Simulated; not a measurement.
Start of a relaxation of (MgO)13/(ZnO)7 wurtzite (0001) superlattice on GaN (MgO held in this type, which need not be the stable form):

```yaml
crystal:
  lattice:
    - [3.21814, 0.00000, 0.00000]
    - [-1.60907, 2.78699, 0.00000]
    - [0.00000, 0.00000, 52.81254]
  atoms:
    - { symbol: Mg, position: [0.33333, 0.66667, 0.00000] }
    - { symbol: O, position: [0.33333, 0.66667, 0.03717] }
    - { symbol: Mg, position: [0.66667, 0.33333, 0.04943] }
    - { symbol: O, position: [0.66667, 0.33333, 0.08660] }
    - { symbol: Mg, position: [0.33333, 0.66667, 0.09886] }
    - { symbol: O, position: [0.33333, 0.66667, 0.13603] }
    - { symbol: Mg, position: [0.66667, 0.33333, 0.14829] }
    - { symbol: O, position: [0.66667, 0.33333, 0.18546] }
    - { symbol: Mg, position: [0.33333, 0.66667, 0.19772] }
    - { symbol: O, position: [0.33333, 0.66667, 0.23490] }
    - { symbol: Mg, position: [0.66667, 0.33333, 0.24715] }
    - { symbol: O, position: [0.66667, 0.33333, 0.28433] }
    - { symbol: Mg, position: [0.33333, 0.66667, 0.29659] }
    - { symbol: O, position: [0.33333, 0.66667, 0.33376] }
    - { symbol: Mg, position: [0.66667, 0.33333, 0.34602] }
    - { symbol: O, position: [0.66667, 0.33333, 0.38319] }
    - { symbol: Mg, position: [0.33333, 0.66667, 0.39545] }
    - { symbol: O, position: [0.33333, 0.66667, 0.43262] }
    - { symbol: Mg, position: [0.66667, 0.33333, 0.44488] }
    - { symbol: O, position: [0.66667, 0.33333, 0.48205] }
    - { symbol: Mg, position: [0.33333, 0.66667, 0.49431] }
    - { symbol: O, position: [0.33333, 0.66667, 0.53148] }
    - { symbol: Mg, position: [0.66667, 0.33333, 0.54374] }
    - { symbol: O, position: [0.66667, 0.33333, 0.58091] }
    - { symbol: Mg, position: [0.33333, 0.66667, 0.59317] }
    - { symbol: O, position: [0.33333, 0.66667, 0.63034] }
    - { symbol: Zn, position: [0.66667, 0.33333, 0.64300] }
    - { symbol: O, position: [0.66667, 0.33333, 0.68140] }
    - { symbol: Zn, position: [0.33333, 0.66667, 0.69406] }
    - { symbol: O, position: [0.33333, 0.66667, 0.73246] }
    - { symbol: Zn, position: [0.66667, 0.33333, 0.74512] }
    - { symbol: O, position: [0.66667, 0.33333, 0.78351] }
    - { symbol: Zn, position: [0.33333, 0.66667, 0.79618] }
    - { symbol: O, position: [0.33333, 0.66667, 0.83457] }
    - { symbol: Zn, position: [0.66667, 0.33333, 0.84723] }
    - { symbol: O, position: [0.66667, 0.33333, 0.88563] }
    - { symbol: Zn, position: [0.33333, 0.66667, 0.89829] }
    - { symbol: O, position: [0.33333, 0.66667, 0.93668] }
    - { symbol: Zn, position: [0.66667, 0.33333, 0.94935] }
    - { symbol: O, position: [0.66667, 0.33333, 0.98774] }
```

These are PBE (plane waves to 420 eV, PAW) values and carry that method's errors. Scalar-relativistic, without spin–orbit coupling. Its k-point mesh 9×9×1, Fermi–Dirac width 0.01 eV.

Held fixed: cell quantities a, b, angles; free forces relaxed under 0.02 eV/Å.

**Question.** What does it relax into, and how much energy is released?

**Answer.** The energy falls by 0.078 eV, and the end has space group P3m1, which the start had and the run cannot lower.

```yaml
crystal:
  lattice:
    - [3.21814, 0.00000, 0.00000]
    - [-1.60907, 2.78699, 0.00000]
    - [0.00000, 0.00000, 53.17199]
  atoms:
    - { symbol: Mg, position: [0.33333, 0.66667, 0.99795] }
    - { symbol: O, position: [0.33333, 0.66667, 0.03540] }
    - { symbol: Mg, position: [0.66667, 0.33333, 0.04769] }
    - { symbol: O, position: [0.66667, 0.33333, 0.08511] }
    - { symbol: Mg, position: [0.33333, 0.66667, 0.09739] }
    - { symbol: O, position: [0.33333, 0.66667, 0.13481] }
    - { symbol: Mg, position: [0.66667, 0.33333, 0.14710] }
    - { symbol: O, position: [0.66667, 0.33333, 0.18452] }
    - { symbol: Mg, position: [0.33333, 0.66667, 0.19681] }
    - { symbol: O, position: [0.33333, 0.66667, 0.23423] }
    - { symbol: Mg, position: [0.66667, 0.33333, 0.24652] }
    - { symbol: O, position: [0.66667, 0.33333, 0.28394] }
    - { symbol: Mg, position: [0.33333, 0.66667, 0.29623] }
    - { symbol: O, position: [0.33333, 0.66667, 0.33365] }
    - { symbol: Mg, position: [0.66667, 0.33333, 0.34595] }
    - { symbol: O, position: [0.66667, 0.33333, 0.38337] }
    - { symbol: Mg, position: [0.33333, 0.66667, 0.39566] }
    - { symbol: O, position: [0.33333, 0.66667, 0.43308] }
    - { symbol: Mg, position: [0.66667, 0.33333, 0.44537] }
    - { symbol: O, position: [0.66667, 0.33333, 0.48280] }
    - { symbol: Mg, position: [0.33333, 0.66667, 0.49509] }
    - { symbol: O, position: [0.33333, 0.66667, 0.53251] }
    - { symbol: Mg, position: [0.66667, 0.33333, 0.54480] }
    - { symbol: O, position: [0.66667, 0.33333, 0.58222] }
    - { symbol: Mg, position: [0.33333, 0.66667, 0.59457] }
    - { symbol: O, position: [0.33333, 0.66667, 0.63207] }
    - { symbol: Zn, position: [0.66667, 0.33333, 0.64529] }
    - { symbol: O, position: [0.66667, 0.33333, 0.68291] }
    - { symbol: Zn, position: [0.33333, 0.66667, 0.69581] }
    - { symbol: O, position: [0.33333, 0.66667, 0.73346] }
    - { symbol: Zn, position: [0.66667, 0.33333, 0.74638] }
    - { symbol: O, position: [0.66667, 0.33333, 0.78403] }
    - { symbol: Zn, position: [0.33333, 0.66667, 0.79694] }
    - { symbol: O, position: [0.33333, 0.66667, 0.83459] }
    - { symbol: Zn, position: [0.66667, 0.33333, 0.84751] }
    - { symbol: O, position: [0.66667, 0.33333, 0.88517] }
    - { symbol: Zn, position: [0.33333, 0.66667, 0.89807] }
    - { symbol: O, position: [0.33333, 0.66667, 0.93573] }
    - { symbol: Zn, position: [0.66667, 0.33333, 0.94870] }
    - { symbol: O, position: [0.66667, 0.33333, 0.98626] }
```
